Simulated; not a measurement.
## A computed series for BeO: point defects

Base system: a 32-atom supercell of BeO in the wurtzite structure (space group P6_3mc, No. 186; a = 2.7118 Å, c = 4.4046 Å) at its relaxed geometry.

One neutral defect a cell, atoms relaxed at fixed cell.

Levels (PAW): PBE (420 eV, no spin-orbit coupling); PBEsol (420 eV, no spin-orbit coupling).

The base cell above is that of PBE; each level relaxes its own structures.

| case | largest displacement of a host atom from its site in the perfect cell, PBE | largest displacement of a host atom from its site in the perfect cell, PBEsol |
|---|---|---|
| Li interstitial (started about 1.6 Å from the nearest host atom) | 0.18 Å | [?] |
| Ba on a Be site | 0.69 Å | 0.68 Å |
| V on a Be site | 0.44 Å | [?] |

Problem. Some entries are withheld; estimate them.

Solution. 
- Li interstitial (started about 1.6 Å from the nearest host atom), largest displacement of a host atom from its site in the perfect cell, PBEsol: 0.19 Å
- V on a Be site, largest displacement of a host atom from its site in the perfect cell, PBEsol: 0.45 Å

The two levels differ by only about 0.01 Å in each case. They put the cases in the same order.

Only one set of starting moments was run for each defect, so other spin states, of V above all, were not ruled out. In so small a cell the defect repeats every few ångströms: this is an ordered compound, not a dilute defect. Ba has the same valence as Be, so no moment is expected for Ba on a Be site.
